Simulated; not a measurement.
# Effect of uniaxial strain ε_zz = −1.50 % on ZrSe2

Start from ZrSe₂ in the CdI2 type structure (space group P-3m1, No. 164; a = 3.735 Å, c = 6.032 Å; layered, stacked along the Cartesian z axis). Axes: x lies along a and z along c of the hexagonal cell.

It is then changed as follows: the cell is compressed by 1.50 % along z with no lateral relaxation, atoms relaxed at fixed cell.

Level of theory: PBE-D3(BJ) (PAW, without spin-orbit coupling). Settings: 14×14×8 k-points, 0.05 eV Fermi–Dirac smearing.

- Volume per atom: 23.93 Å³ (base 24.29 Å³)
- Shortest interatomic distance: 2.682 Å (base 2.684 Å)
- Energy relative to the base (free energy F): +0.9 meV/atom
- Band gap: zero (base zero)
- Largest internal atomic displacement: 0.019 Å
- Stress (xx, yy, zz, yz, xz, xy; compression positive): (0.2, 0.2, 0.8, 0.0, 0.0, 0.0) GPa (rough)

Final structure:

```xyz
3
Lattice="3.7351 0.0000 0.0000 -1.8675 3.2347 0.0000 0.0000 0.0000 5.9411" Properties=species:S:1:pos:R:3 pbc="T T T"
Zr     0.0000     0.0000     0.0000
Se     0.0000     2.1564     1.5942
Se     1.8675     1.0782     4.3469
```

Without a gap, meshes like the base's 14×14×8 leave anisotropic stresses uncertain by several tenths of a GPa, and small strain energies with them. Whether these cells are dynamically stable was not tested. All final runs are without spin polarisation. Gaps under 0.05 eV, about the width of the smearing, are given as zero. The zero or small gap of ZrSe2 can change with the level of theory.
